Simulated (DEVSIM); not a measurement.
Structure: TiN/Al2O3/p-Si capacitor, at 300 K.

| layer (left to right) | material | thickness (nm) | Na (cm⁻³) |
|---|---|---|---|
| 1 | Al2O3 | 6.40 | - |
| 2 | Si | 8500 | 4.6e15 |

Metal gate on the left, work function 4.7 eV. Fixed charge at the semiconductor interface -7e11 cm⁻² (in units of +e); interface traps 1e11 cm⁻² eV⁻¹, uniform in energy, neutral level at 0.5 of the gap above the valence band.

The device is made up for the run: typed textbook-type constants, with dimensions and the other settings drawn at random. Values at 300 K.

```csv
parameter,Al2O3,Si
gap (eV),6.8,1.124
affinity (eV),1.35,4.05
permittivity,9,11.7
Nc (cm⁻³),-,2.86e19
Nv (cm⁻³),-,3.1e19
```

DEVSIM, 1D Poisson equation in equilibrium, Boltzmann statistics, complete ionisation; no quantum confinement or tunnelling. Metal contacts follow the ideal Schottky-Mott rule: no Fermi-level pinning, no interface dipoles.

Problem. Tabulate band edges, carrier densities and field at 0.3 V on the gate.

Solution. Energies count from the Fermi level of the right contact; mesh points crowd at the junctions.

```json
[
 {"x (μm)": "0.000", "Ec (eV)": "3.050", "Ev (eV)": "-3.750", "n (cm⁻³)": "< 1e2", "p (cm⁻³)": "< 1e2", "field (V/cm)": "170000"},
 {"x (μm)": "0.001307", "Ec (eV)": "3.073", "Ev (eV)": "-3.727", "n (cm⁻³)": "< 1e2", "p (cm⁻³)": "< 1e2", "field (V/cm)": "170000"},
 {"x (μm)": "0.003513", "Ec (eV)": "3.111", "Ev (eV)": "-3.689", "n (cm⁻³)": "< 1e2", "p (cm⁻³)": "< 1e2", "field (V/cm)": "170000"},
 {"x (μm)": "0.005532", "Ec (eV)": "3.146", "Ev (eV)": "-3.654", "n (cm⁻³)": "< 1e2", "p (cm⁻³)": "< 1e2", "field (V/cm)": "170000"},
 {"x (μm)": "0.007169", "Ec (eV)": "0.463", "Ev (eV)": "-0.661", "n (cm⁻³)": "4.7e11", "p (cm⁻³)": "2.5e8", "field (V/cm)": "24000"},
 {"x (μm)": "0.009741", "Ec (eV)": "0.469", "Ev (eV)": "-0.655", "n (cm⁻³)": "3.7e11", "p (cm⁻³)": "3.1e8", "field (V/cm)": "24000"},
 {"x (μm)": "0.01611", "Ec (eV)": "0.484", "Ev (eV)": "-0.640", "n (cm⁻³)": "2.1e11", "p (cm⁻³)": "5.6e8", "field (V/cm)": "23000"},
 {"x (μm)": "0.03849", "Ec (eV)": "0.535", "Ev (eV)": "-0.589", "n (cm⁻³)": "2.9e10", "p (cm⁻³)": "4.0e9", "field (V/cm)": "22000"},
 {"x (μm)": "0.08550", "Ec (eV)": "0.630", "Ev (eV)": "-0.494", "n (cm⁻³)": "7.5e8", "p (cm⁻³)": "1.6e11", "field (V/cm)": "18000"},
 {"x (μm)": "0.1925", "Ec (eV)": "0.787", "Ev (eV)": "-0.337", "n (cm⁻³)": "1700000", "p (cm⁻³)": "6.8e13", "field (V/cm)": "11000"},
 {"x (μm)": "0.4422", "Ec (eV)": "0.893", "Ev (eV)": "-0.231", "n (cm⁻³)": "29000", "p (cm⁻³)": "4.0e15", "field (V/cm)": "550"},
 {"x (μm)": "1.388", "Ec (eV)": "0.896", "Ev (eV)": "-0.228", "n (cm⁻³)": "25000", "p (cm⁻³)": "4.6e15", "field (V/cm)": "≈ 0"},
 {"x (μm)": "3.233", "Ec (eV)": "0.896", "Ev (eV)": "-0.228", "n (cm⁻³)": "25000", "p (cm⁻³)": "4.6e15", "field (V/cm)": "≈ 0"},
 {"x (μm)": "6.036", "Ec (eV)": "0.896", "Ev (eV)": "-0.228", "n (cm⁻³)": "25000", "p (cm⁻³)": "4.6e15", "field (V/cm)": "≈ 0"},
 {"x (μm)": "7.727", "Ec (eV)": "0.896", "Ev (eV)": "-0.228", "n (cm⁻³)": "25000", "p (cm⁻³)": "4.6e15", "field (V/cm)": "≈ 0"},
 {"x (μm)": "8.173", "Ec (eV)": "0.896", "Ev (eV)": "-0.228", "n (cm⁻³)": "25000", "p (cm⁻³)": "4.6e15", "field (V/cm)": "≈ 0"},
 {"x (μm)": "8.364", "Ec (eV)": "0.896", "Ev (eV)": "-0.228", "n (cm⁻³)": "25000", "p (cm⁻³)": "4.6e15", "field (V/cm)": "≈ 0"},
 {"x (μm)": "8.446", "Ec (eV)": "0.896", "Ev (eV)": "-0.228", "n (cm⁻³)": "25000", "p (cm⁻³)": "4.6e15", "field (V/cm)": "≈ 0"},
 {"x (μm)": "8.488", "Ec (eV)": "0.896", "Ev (eV)": "-0.228", "n (cm⁻³)": "25000", "p (cm⁻³)": "4.6e15", "field (V/cm)": "≈ 0"},
 {"x (μm)": "8.499", "Ec (eV)": "0.896", "Ev (eV)": "-0.228", "n (cm⁻³)": "25000", "p (cm⁻³)": "4.6e15", "field (V/cm)": "≈ 0"},
 {"x (μm)": "8.504", "Ec (eV)": "0.896", "Ev (eV)": "-0.228", "n (cm⁻³)": "25000", "p (cm⁻³)": "4.6e15", "field (V/cm)": "≈ 0"},
 {"x (μm)": "8.506", "Ec (eV)": "0.896", "Ev (eV)": "-0.228", "n (cm⁻³)": "25000", "p (cm⁻³)": "4.6e15", "field (V/cm)": "≈ 0"}
]
```
